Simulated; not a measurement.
**What uniaxial strain ε_zz = −3.00 % does to MgSe**

Consider MgSe in the rock salt structure (space group Fm-3m, No. 225; a = 5.5080 Å). Axes: x, y, z lie along the cube axes.

It is then changed as follows: uniaxial strain ε_zz = −3.00 %, all other strain components held at zero; the atoms relax in the strained cell.

Calculations: PBE, without spin-orbit coupling. k-mesh 10×10×10 (Γ-centred); smearing 0.05 eV (Fermi–Dirac).

| quantity | base | changed | shift |
|---|---|---|---|
| volume per atom | 20.89 Å³ | 20.26 Å³ | -0.63 Å³ |
| space group | Fm-3m (No. 225) | I4/mmm (No. 139) | – |
| energy relative to the base (free energy F) | 0 meV/atom | +7.6 meV/atom | +7.6 meV/atom |
| pressure (mean of the normal stresses, compression positive) | 0.01 GPa | 2.10 GPa | +2.09 GPa |
| band gap | 1.77 eV | 1.69 eV | -0.08 eV |
| gap character | – | indirect, Γ → M | – |
| smallest direct gap | 2.40 eV | 2.55 eV | +0.15 eV |
| electron mass | 0.48 mₑ along k, 0.24 mₑ across (at X) | 0.45 mₑ along k, 0.25 mₑ across (at X) | – |
| valence-band top at Γ (three highest levels, from the VBM) | 0.00, 0.00, 0.00 eV | 0.00, 0.00, -0.16 eV | – |
| stress (xx, yy, zz, yz, xz, xy; compression positive) | – | (1.10, 1.10, 4.11, 0.00, 0.00, 0.00) GPa | – |

Final structure:

```
MgSe
1.0
    0.00000     2.75402     2.67140
    2.75402     0.00000     2.67140
    2.75402     2.75402     0.00000
Mg Se
1 1
Cartesian
  0.00000   0.00000   0.00000
  2.75402   2.75402   2.67140
```

Effective masses come from finite differences of ±0.01 Å⁻¹. Along k means along the line from Γ to the band edge. Stability against distortions was not tested. Labels are those of the standard path for the cell's own space group.
